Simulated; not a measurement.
Base system: Ta in the bcc (W type) structure (space group Im-3m, No. 229; a = 3.320 Å; relaxed with 0.1 eV smearing). Axes: x, y, z lie along the cube axes.

Calculations: PBE, no SOC.

One thing is altered: a pure shear with ε_xy = ε_yx = 0.0143; the atoms relax in the strained cell.

Task: Predict the stress tensor and what it implies for the stiffness.

Result: Stress of the strained cell less that of the base (GPa, compression positive):
```
    0.1    -2.1     0.0
   -2.1     0.1     0.0
    0.0     0.0     0.2
```

Then −Δσ/γ with γ = 2ε = 0.0286 gives secant stiffness values (nonlinear terms included at this strain): C66 ≈ 72 GPa.

No phonon test of stability was made. The final runs are not spin-polarised.
